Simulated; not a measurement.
Element substitutions in hypothetical CdI2 type HfO2

Consider HfO₂ in the CdI2 type structure (space group P-3m1, No. 164; a hypothetical phase, not in the database extracts checked; layered, stacked along the Cartesian z axis).

```
CELL_PARAMETERS angstrom
      3.22663     0.00000     0.00000
     -1.61331     2.79434     0.00000
      0.00000     0.00000     4.55621
ATOMIC_POSITIONS crystal
  Hf 0.00000 0.00000 0.00000
  O  0.33333 0.66667 0.21083
  O  0.66667 0.33333 0.78917
```

Each row replaces one element on all its sites; cell and atoms are relaxed.

Method: r2SCAN+rVV10 (PAW, no SOC).

```json
[
 {"case": "base", "density": "8.51 g/cm³", "band gap": "4.92 eV", "shortest interatomic distance": "209.6 pm", "space group": "P-3m1 (No. 164)"},
 {"case": "O → F", "density": "9.22 g/cm³", "band gap": "zero", "shortest interatomic distance": "224.9 pm", "space group": "P-3m1 (No. 164)"},
 {"case": "Hf → Mn", "density": "4.64 g/cm³", "band gap": "1.82 eV", "shortest interatomic distance": "189.8 pm", "space group": "P-3m1 (No. 164)"},
 {"case": "O → C", "density": "?", "band gap": "zero", "shortest interatomic distance": "?", "space group": "?"}
]
```

Question: Some entries are withheld; estimate them.

Answer: 
- O → C, density: 11.69 g/cm³
- O → C, shortest interatomic distance: 186.3 pm
- O → C, space group: P6/mmm (No. 191)

With Hf present, leaving out spin-orbit coupling can change the band edges. No phonon test of stability was made. As relaxed here, HfF2 and HfC2 are hypothetical phases, not in the database extracts checked. For MnO2 in this form, whether it has been made was not checked. No Hubbard U is applied and the magnetic state is the run's own (MnO2 ferromagnetic); small cells can't hold the antiferromagnetic order that many such compounds have, so gaps and moments can be off. The gap of MnO2 joins edges of opposite spin (a spin-flip gap). Spin-polarised in the final run: MnO2; the other runs are not. HfF2 changed shape markedly on relaxing but kept its space group. HfC2 left the parent's structure type: its carbon atoms form flat honeycomb layers between the Hf layers, and its shortest distance is C–C.
